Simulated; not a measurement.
## A computed series for MoS2: element substitutions

The parent structure is MoS2 in the 3R-MoS2 type structure (space group R3m, No. 160; a = 3.175 Å, c = 18.585 Å (hexagonal axes); layered, stacked along the Cartesian z axis).

Each row replaces one element on all its sites; cell and atoms are relaxed.

The values are results of r2SCAN+rVV10 (PAW; 500 eV plane waves; spin-orbit coupling left out), not measurements.

```json
[
 {"change": "base", "shortest interatomic distance": "2.403 Å", "band gap": "1.02 eV", "density": "4.91 g/cm³"},
 {"change": "Mo → Ir", "shortest interatomic distance": "2.345 Å", "band gap": "zero", "density": "7.99 g/cm³"},
 {"change": "Mo → W", "shortest interatomic distance": "2.407 Å", "band gap": "1.16 eV", "density": "7.58 g/cm³"},
 {"change": "Mo → Re", "shortest interatomic distance": "2.390 Å", "band gap": "zero", "density": "7.66 g/cm³"},
 {"change": "Mo → Si", "shortest interatomic distance": "2.359 Å", "band gap": "0.33 eV", "density": "2.83 g/cm³"}
]
```

Other magnetic orders, which the real material may have, were not ruled out. Spin-orbit coupling, missing from the scalar runs, can matter with W. Stability against distortions was not tested. As relaxed here, IrS2, ReS2 and SiS2 are hypothetical phases, not in the database extracts checked. Spin-polarised in the final run: ReS2; the other runs are not. An odd electron count without spin: IrS2. IrS2 changed shape or symmetry markedly on relaxing and may have left the parent's structure type. IrS2 has a high density of states at the Fermi level and may be magnetic at this level.
